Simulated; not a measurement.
What uniaxial strain ε_yy = −0.88 % does to Te

The parent structure is Te (space group P3_121, No. 152; a = 4.521 Å, c = 5.955 Å; made of chains). Axes: x lies along a and z along c of the hexagonal cell.

It is then changed as follows: uniaxial strain ε_yy = −0.88 %, all other strain components held at zero; the atoms relax in the strained cell.

Level of theory: PBE (PAW, scalar-relativistic without spin-orbit coupling), earlier PAW set. k-mesh 9×9×6 (Γ-centred); smearing 0.05 eV (Fermi–Dirac).

| quantity | base | changed | shift |
|---|---|---|---|
| volume per atom | 35.14 Å³ | 34.83 Å³ | -0.31 Å³ |
| space group | P3_121 (No. 152) | C2 (No. 5) | – |
| energy relative to the base (free energy F) | 0 meV/atom | +0.3 meV/atom | +0.3 meV/atom |
| pressure (mean of the normal stresses, compression positive) | 0.00 GPa | 0.17 GPa | +0.17 GPa |
| band gap (uncertain: the edges found look like a band crossing or inverted bands; the changed cell) | 0.23 eV | 0.20 eV | -0.03 eV |
| stress (xx, yy, zz, yz, xz, xy; compression positive) | – | (0.06, 0.28, 0.19, -0.10, 0.00, 0.00) GPa | – |

Final structure:

```yaml
crystal:
  lattice:
    - [4.52111, 0.00000, 0.00000]
    - [-2.26056, 3.88094, 0.00000]
    - [0.00000, 0.00000, 5.95492]
  atoms:
    - { symbol: Te, position: [0.26865, 0.00000, 0.33333] }
    - { symbol: Te, position: [0.00112, 0.27089, 0.66643] }
    - { symbol: Te, position: [0.73023, 0.72911, 0.00024] }
```

With Te present, leaving out spin-orbit coupling can change the band edges. Stability against distortions was not tested. No dispersion term is included, though the crystal is made of layers, chains or molecules, so its spacings can come out too wide. The zero or small gap of Te can change with the level of theory.
